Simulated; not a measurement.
A run: hypothetical P4_2/nmc SnO2; PBEsol (PAW, no spin-orbit coupling).

Input:

Input:
```yaml
crystal:
  lattice:
    - [3.5577728293, 0, 0]
    - [0, 3.5577728293, 0]
    - [0, 0, 5.4026582491]
  atoms:
    - { symbol: Sn, position: [0, 0, 0] }
    - { symbol: Sn, position: [0.5, 0.5, 0.5] }
    - { symbol: O, position: [0, 0.5, 0.1820160726] }
    - { symbol: O, position: [0, 0.5, 0.6820160726] }
    - { symbol: O, position: [0.5, 0, 0.3179839274] }
    - { symbol: O, position: [0.5, 0, 0.8179839274] }
basis: { ecutwfc: 420, ecutrho_ratio: 4, xc_grid: 2, fft_grid_basis: typed }
kpoints: { mp_grid: { grid: [9, 9, 6] } }
hamiltonian:
  xc: pbesol
  dispersion: none
  pseudopotentials: { kind: paw }
scf: { occupations: { method: fermi_dirac, width: 0.05 }, convergence: { dr2_threshold: 0.0000000006 } }
output: { forces: true, stress: true }
```

Output (explanatory and most iteration lines left out):

```
Pseudopotential: Sn, paw, valence charge 14
Pseudopotential: O, paw, valence charge 6
Crystal: 6 atoms, lattice volume = 68.385 Å³
Basis set: ecut = 420 eV, 1295 PW (Γ), exchange–correlation on 48×48×80 points (8 copies of the dense FFT grid, shifted against one another)
Bands: 32, of which v1, the nominal top of the filled ones, is band 26 counted from 1 (25 counted from 0)
Symmetry: 16 space group operations
Space group: P42/nmc (ITA 137), of the structure as read, at distance tolerance 4.1e-5 Å
k-points: 60 of 486
Functional: x = pbesol(κ = 0.804, μ = 0.12345679012345678), c = pbesol(β = 0.046)
SCF iter   1: F=—  HF=-14142.242216 eV  |F-HF|=—  |Δ(HF+E_count)|=         —  Δρ=1.56e-2  dr2=1.26e-1  ethr=1.77e-3  ⟨swp⟩=6.1  Hψ=8130  notcnv=0  defer=1
SCF iter   2: F=—  HF=-14142.206497 eV  |F-HF|=—  |Δ(HF+E_count)|=   3.57e-2  Δρ=2.63e-3  dr2=2.47e-3  ethr=2.43e-4  ⟨swp⟩=2.1  Hψ=3196  notcnv=0  defer=109
SCF 1 converged in 8 iterations: F = -14142.205807 eV  dr2 = 5.81e-11
SCF converged after 8 iterations
Free energy (F): -14142.205807 eV
Internal energy: -14142.205806 eV  (E = F + TS)
E sigma→0 (E₀):  -14142.205807 eV
Entropy (-TS):   -0.000001 eV (-0.000 meV/atom)
Fermi energy:    10.655545 eV
--- Forces (eV/Å), atoms counted from 1 ---
  atom   1  Sn     0.00000000     0.00000000     0.00000000
  atom   2  Sn     0.00000000     0.00000000     0.00000000
  atom   3  O      0.00000000     0.00000000     0.00022055
  atom   4  O      0.00000000     0.00000000     0.00022055
  atom   5  O      0.00000000     0.00000000    -0.00022055
  atom   6  O      0.00000000     0.00000000    -0.00022055
--- Stress (GPa, compression-positive) ---
        0.003312       0.000000       0.000000
        0.000000       0.003312       0.000000
        0.000000       0.000000       0.009023
  P = ⅓ Tr σ = 0.0052 GPa (0.052 kbar)
```

Stability against distortions was not tested. The cell is SnO₂ (space group P4_2/nmc, No. 137; a hypothetical phase, not in the database extracts checked). No dispersion term is included in the PBEsol runs.
